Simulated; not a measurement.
Take CsSnBr3 in the cubic perovskite structure (space group Pm-3m, No. 221) as the base.

```
CELL_PARAMETERS angstrom
      5.89642     0.00000     0.00000
      0.00000     5.89642     0.00000
      0.00000     0.00000     5.89642
ATOMIC_POSITIONS crystal
  Cs 0.00000 0.00000 0.00000
  Sn 0.50000 0.50000 0.50000
  Br 0.00000 0.50000 0.50000
  Br 0.50000 0.50000 0.00000
  Br 0.50000 0.00000 0.50000
```

Cartesian axes are those of the cell as printed.

Method: PBE (plane waves to 420 eV, PAW, no spin-orbit coupling).

One thing is altered: uniaxial strain ε_xx = −1.06 %, all other strain components held at zero; the atoms relax in the strained cell.

Predict the stress tensor and what it implies for the stiffness.

Stress of the strained cell less that of the base (GPa, compression positive):
```
   0.49    0.00    0.00
   0.00    0.08    0.00
   0.00    0.00    0.08
```

Then −Δσ_ii/ε with ε = -0.0106 gives relaxed-ion elastic constants: C11 ≈ 46 GPa.

Stability against distortions was not tested. Many cubic perovskites are stable only at high temperature; tilts and polar distortions were not tested.

The program is a code for electronic structure.
